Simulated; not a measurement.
A structure of germanene on germanene (facing Ge atop Ge, held by symmetry; germanene a predicted or substrate-bound sheet, here free) off equilibrium:

```yaml
crystal:
  lattice:
    - [4.02076, 0.00000, 0.00000]
    - [-2.01038, 3.48208, 0.00000]
    - [0.00000, 0.00000, 22.71000]
  atoms:
    - { symbol: Ge, position: [0.33333, 0.66667, 0.39630] }
    - { symbol: Ge, position: [0.66667, 0.33333, 0.42624] }
    - { symbol: Ge, position: [0.66667, 0.33333, 0.57376] }
    - { symbol: Ge, position: [0.00000, 0.00000, 0.60370] }
```

Level of theory: PBE+D3(BJ) (plane waves to 420 eV, PAW). Scalar-relativistic, without spin–orbit coupling. Its k-point mesh 12×12×1, Fermi–Dirac width 0.05 eV. A dipole correction is on.

Task: What forces act on the atoms (eV/Å, in the order given)?

Result: 
| atom | Fx | Fy | Fz |
|---|---|---|---|
| Ge1 | 0.000 | 0.000 | -0.052 |
| Ge2 | 0.000 | 0.000 | 0.491 |
| Ge3 | 0.000 | 0.000 | -0.491 |
| Ge4 | 0.000 | 0.000 | 0.052 |
